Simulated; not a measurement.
The reference is an 8-atom supercell of ZnSe in the zinc blende structure (space group F-43m, No. 216; a = 5.733 Å) at its relaxed geometry.

Level of theory: PBE/PAW, spin-orbit coupling left out, earlier PAW set.

For the base:

```
Item       Result
--------  -------
Pressure  0.0 GPa
```

It is then changed as follows: one Zn atom is added in an open site at fractional coordinates (0, 0, 1/2) of the cubic cell, which has a Zn atom at (0, 0, 0) and a Se atom at (1/4, 1/4, 1/4), starting 2.48 Å from the nearest host atom, atoms relaxed at fixed cell, starting from a slightly rattled geometry.

Q: What does the calculation give for the pressure after the change?

A: The pressure goes from zero to 7.7 GPa.

Q: What does the calculation give for the final site of the added atom after the change?

A: The final site of the added atom comes out as 4 Se at 2.57 Å (tetrahedral).

Q: How does this affect the largest displacement of a host atom from its site in the perfect cell?

A: The largest displacement of a host atom from its site in the perfect cell amounts to 0.09 Å.

In so small a cell the defect repeats every few ångströms: this is an ordered compound, not a dilute defect. A case with no gap was solved on a k-mesh chosen for an insulator, which is coarse for it. The defect cell is spin-polarised and ends with 0.0 μB.
